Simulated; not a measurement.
The starting structures come from a database of crystals and need not be the phases stable at ambient conditions.

By PBEsol, the system below comes out a metal.

Data:

```xyz
2
Lattice="2.8891 0.0000 0.0000 0.0000 2.8891 0.0000 0.0000 0.0000 2.8891" Properties=species:S:1:pos:R:3 pbc="T T T"
Zn     1.4446     1.4446     1.4446
Ni     0.0000     0.0000     0.0000
```

Space group of this cell: Pm-3m, CsCl type. The cell is taken as given; by PBEsol its mean pressure is -7.6 GPa.

The current runs along the normal of the first two printed vectors, the (001) plane. All runs by the program, plane waves and PAW, without spin-orbit coupling; the base is PBEsol.

```csv
run,mean pressure (GPa),"G/A, both spins (10¹⁵ S/m²)"
base,-7.6,0.99
all lengths scaled by 0.98,1.9,1.02
all lengths scaled by 1.02,-14.4,___
"lengths across the current scaled by 0.98, ions clamped",-1.6,1.02
"lengths along the current scaled by 1.03, ions clamped",-11.3,0.99
```

**Question.** Some entries are withheld; supply them.

**Answer.** 
- all lengths scaled by 1.02, G/A, both spins (10¹⁵ S/m²): 0.94
